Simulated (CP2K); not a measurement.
**CP2K run on MgSe (Fm-3m, 2 atoms in the cell): self-consistent single point**

Method: PBE, GPW, TZVP-MOLOPT-SR-GTH basis, GTH-PBE potentials (GTH_POTENTIALS) run with CP2K.

Input as run:

```
&GLOBAL
  PROJECT calc
  RUN_TYPE ENERGY_FORCE
  PRINT_LEVEL LOW
&END GLOBAL
&FORCE_EVAL
  METHOD Quickstep
  STRESS_TENSOR ANALYTICAL
  &DFT
    BASIS_SET_FILE_NAME BASIS_MOLOPT_UCL
    POTENTIAL_FILE_NAME GTH_POTENTIALS
    &QS
      METHOD GPW
      EPS_DEFAULT 1E-10
    &END QS
    &MGRID
      CUTOFF 400
      REL_CUTOFF 50
      NGRIDS 5
    &END MGRID
    &SCF
      SCF_GUESS ATOMIC
      EPS_SCF 1E-7
      MAX_SCF 100
      ADDED_MOS 4
      &DIAGONALIZATION
        ALGORITHM STANDARD
      &END DIAGONALIZATION
      &MIXING
        METHOD BROYDEN_MIXING
        ALPHA 0.4
        NBUFFER 12
        BETA 1.5
      &END MIXING
      &SMEAR ON
        METHOD FERMI_DIRAC
        ELECTRONIC_TEMPERATURE [K] 116.05
      &END SMEAR
    &END SCF
    &KPOINTS
      SCHEME MONKHORST-PACK 7 7 7
    &END KPOINTS
    &XC
      &XC_FUNCTIONAL PBE
      &END XC_FUNCTIONAL
    &END XC
    &PRINT
      &MO
        EIGENVALUES T
        OCCUPATION_NUMBERS T
        NDIGITS 8
        FILENAME mo
        &EACH
          QS_SCF 0
        &END EACH
        ADD_LAST NUMERIC
      &END MO
      &MULLIKEN OFF
      &END MULLIKEN
    &END PRINT
  &END DFT
  &SUBSYS
    &CELL
      A 3.86607100 0.00000000 0.00000000
      B 1.93303500 3.34811600 0.00000000
      C 1.93303500 1.11603900 3.15663400
      PERIODIC XYZ
    &END CELL
    &COORD
      SCALED
      Mg       0.00000000     0.00000000     0.00000000
      Se       0.50000000     0.50000000     0.50000000
    &END COORD
    &KIND Mg
      BASIS_SET TZVP-MOLOPT-SR-GTH-q2
      POTENTIAL GTH-PBE-q2
    &END KIND
    &KIND Se
      BASIS_SET TZVP-MOLOPT-SR-GTH-q6
      POTENTIAL GTH-PBE-q6
    &END KIND
  &END SUBSYS
  &PRINT
    &FORCES ON
    &END FORCES
    &STRESS_TENSOR ON
    &END STRESS_TENSOR
  &END PRINT
&END FORCE_EVAL
```

Output, abridged:

```
 GLOBAL| Method name                                                        CP2K
 GLOBAL| Project name                                                       calc
 GLOBAL| Run type                                                   ENERGY_FORCE

 TOTAL NUMBERS AND MAXIMUM NUMBERS

  Total number of            - Atomic kinds:                                   2
                             - Atoms:                                          2
                             - Shell sets:                                     2
                             - Shells:                                        11
                             - Primitive Cartesian functions:                  8
                             - Cartesian basis functions:                     24
                             - Spherical basis functions:                     23

  Maximum angular momentum of- Orbital basis functions:                        2
                             - Local part of the GTH pseudopotential:          0
                             - Non-local part of the GTH pseudopotential:      4

 SCF PARAMETERS         Density guess:                                    ATOMIC
                        max_scf:                                             100
                        max_diis:                                              4
                        eps_scf:                                        1.00E-07
                        eps_diis:                                       1.00E-01
                        eps_eigval:                                     1.00E-05
                        level_shift [a.u.]:                             0.000000
                        added MOs                                         4    0
                        Mixing method:                            BROYDEN_MIXING
                                                charge density mixing in g-space
                        Smear method:                                FERMI_DIRAC
                        Electronic temperature [K]:                        116.0
                        Electronic temperature [a.u.]:                  3.68E-04
                        Accuracy threshold:                             1.00E-10
                        No outer SCF

 Extrapolation method: initial_guess

 Number of electrons:                                                          8
 Number of occupied orbitals:                                                  4
 Number of molecular orbitals:                                                 8

 Number of orbital functions:                                                 23
 Number of independent orbital functions:                                     23

 SCF WAVEFUNCTION OPTIMIZATION

  Step     Update method      Time    Convergence         Total energy    Change
     1 NoMix/Diag. 0.40E+00      -     1.22135022       -10.4914975659 -1.05E+01
     2 Broy./Diag. 0.40E+00      -     0.03265020       -10.1378272192  3.54E-01
     3 Broy./Diag. 0.40E+00      -     0.09774164       -10.2583570477 -1.21E-01
     4 Broy./Diag. 0.40E+00      -     0.00710615       -10.4295698987 -1.71E-01
     5 Broy./Diag. 0.40E+00      -     0.00720230       -10.4185997890  1.10E-02
     6 Broy./Diag. 0.40E+00      -     0.00724384       -10.3919107139  2.67E-02
     7 Broy./Diag. 0.40E+00      -     0.00025962       -10.3927839396 -8.73E-04
   [... 3 lines left out ...]
    11 Broy./Diag. 0.40E+00      -     0.00000735       -10.3934889133  6.96E-05
    12 Broy./Diag. 0.40E+00      -     0.00000238       -10.3934667893  2.21E-05
    13 Broy./Diag. 0.40E+00      -     0.00000029       -10.3934696198 -2.83E-06
    14 Broy./Diag. 0.40E+00      -     0.00000039       -10.3934692287  3.91E-07
    15 Broy./Diag. 0.40E+00      -     0.00000003       -10.3934684377  7.91E-07

  *** SCF run converged in    15 steps ***

  Electronic density on regular grids:         -8.0000000000        0.0000000000
  Core density on regular grids:                7.9999999973       -0.0000000027
  Total charge density on r-space grids:       -0.0000000027
  Total charge density g-space grids:          -0.0000000027

  Overlap energy of the core charge distribution:               0.00000000027385
  Self energy of the core charge distribution:                -21.86830501684160
  Core Hamiltonian energy:                                      5.05591086575406
  Hartree energy:                                               9.00739304445451
  Exchange-correlation energy:                                 -2.58846733135460
  Electronic entropic energy:                                  -0.00000000000000
  Fermi energy:                                                 0.18868201433139

  Total energy:                                               -10.39346843771378
  Total energy (extrapolated to T->0):                        -10.39346843771378

 ENERGY| Total FORCE_EVAL ( QS ) energy [hartree]            -10.393468373666058

 FORCES| Atomic forces [hartree/bohr]
 FORCES|   Atom     x               y               z               |f|
 FORCES|      1 -9.58428641E-17 -2.34100765E-16 -1.04206016E-16   2.73583473E-16
 FORCES|      2  4.03731809E-15 -4.78623455E-15 -3.61941887E-15   7.23243883E-15
 FORCES| Sum     3.94147522E-15 -5.02033532E-15 -3.72362489E-15
 FORCES| Total atomic force                                       7.38947738E-15

 STRESS| Analytical stress tensor [bar]
 STRESS|                        x                   y                   z
 STRESS|      x        2.98847329228E+04   3.20043760316E-01   2.26305146936E-01
 STRESS|      y        3.20043760316E-01   2.98840996352E+04  -1.54862325637E-01
 STRESS|      z        2.26305146936E-01  -1.54862325637E-01   2.98842025047E+04
 STRESS| 1/3 Trace                                             2.98843450209E+04
```

The run converged in 15 iterations.

The starting cell comes from a database of computed structures (which also holds hypothetical and non-ambient phases and stackings), without a prior relaxation at this level. Values carry the incompleteness of an atom-centred basis.
